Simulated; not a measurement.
**A computed series for P: point defects**

Take a 32-atom supercell of P in the black-P type structure (space group Cmce, No. 64; a = 3.350 Å, b = 9.898 Å, c = 3.827 Å; layered, stacked along the Cartesian y axis) at its relaxed geometry as the base. At this level the relaxed cell is much more compact than that of real black phosphorus, and it is metallic, while the real material is a semiconductor.

One neutral defect a cell, atoms relaxed at fixed cell.

Method: PBEsol-D3(BJ) (PAW, no SOC).

```csv
variant,pressure,largest displacement of a host atom from its site in the perfect cell
perfect supercell,0.0 GPa,–
P vacancy,___,___
Al on a P site,-0.1 GPa,0.15 Å
P interstitial (started 1.84 Å from the nearest host atom),___,___
```

**Question.** Some entries are withheld; estimate them.

**Answer.** 
- P vacancy, pressure: -1.4 GPa
- P vacancy, largest displacement of a host atom from its site in the perfect cell: 0.86 Å
- P interstitial (started 1.84 Å from the nearest host atom), pressure: 1.1 GPa
- P interstitial (started 1.84 Å from the nearest host atom), largest displacement of a host atom from its site in the perfect cell: 0.64 Å

The cell is small, so the values are those of an ordered compound at a high defect concentration; dilute-limit values will differ. The final runs are not spin-polarised.
